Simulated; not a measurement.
Related cells compared by their band gap.

Cell A: SiC4 (Fd-3m), 10 atoms in the cell; this is a structure built by hand that this text hasn't matched to a measured one, k-point mesh 6×6×6 on the run's own vectors.
```yaml
crystal:
  lattice:
    - [0.00000, 5.62788, 5.62788]
    - [5.62788, 0.00000, 5.62788]
    - [5.62788, 5.62788, 0.00000]
  atoms:
    - { symbol: Si, position: [0.50000, 0.50000, 0.50000] }
    - { symbol: Si, position: [0.75000, 0.75000, 0.75000] }
    - { symbol: C, position: [0.59361, 0.59361, 0.59361] }
    - { symbol: C, position: [0.65639, 0.65639, 0.65639] }
    - { symbol: C, position: [0.59361, 0.21917, 0.59361] }
    - { symbol: C, position: [0.65639, 0.03083, 0.65639] }
    - { symbol: C, position: [0.59361, 0.59361, 0.21917] }
    - { symbol: C, position: [0.65639, 0.65639, 0.03083] }
    - { symbol: C, position: [0.21917, 0.59361, 0.59361] }
    - { symbol: C, position: [0.03083, 0.65639, 0.65639] }
```

Cell B: SiC4 (Pn-3m), 10 atoms in the cell; this is a structure built by hand that this text hasn't matched to a measured one, k-point mesh 6×6×6 on the run's own vectors.
```
C4Si
1.0
    5.63434     0.00000     0.00000
    0.00000     5.63434     0.00000
    0.00000     0.00000     5.63434
Si C
2 8
Cartesian
  2.81717   2.81717   2.81717
  0.00000   0.00000   0.00000
  3.87231   3.87231   1.76204
  4.57921   4.57921   1.05513
  1.76204   3.87231   3.87231
  1.05513   4.57921   4.57921
  3.87231   1.76204   3.87231
  4.57921   1.05513   4.57921
  1.76204   1.76204   1.76204
  1.05513   1.05513   1.05513
```

All numbers come from an electronic-structure code, plane waves with PAW, its PAW set soft_1, cutoff 420 eV, 500 eV for r2SCAN. The structures are at rest with PBE; other levels are single points on them. HSE06 runs on coarser k-point meshes, its gaps mended by the PBE difference between the two meshes. Neutral cells; Fermi-Dirac smearing of at most 0.05 eV in the solids, energies taken to zero width. The lattices are those relaxed with PBE, so at other levels the solids can be strained, which adds to the spread. The structures are the rest points that the relaxations reached, not proven lowest. A dispersion term ran beside these levels; it doesn't touch the electrons. Gaps are highest filled to lowest empty Kohn-Sham level on the run's k-point mesh, states of defects and surfaces included; edges off the mesh make the true gap smaller, and under 0.08 eV counts as none.

Task: Give the band gap (eV) at the level PBE, cell by cell.

Result: 
| system | PBE |
|---|---|
| A | 3.84 (direct) |
| B | 3.57 (indirect) |

With PBE the value of A exceeds that of B by 0.27 eV.

Task: How do the other levels compare?

Result: 
```csv
system,r2SCAN,HSE06
A,4.15 (direct),4.99
B,3.81 (indirect),4.65
```

With r2SCAN the value of A exceeds that of B by 0.34 eV. With HSE06 the value of A exceeds that of B by 0.34 eV.
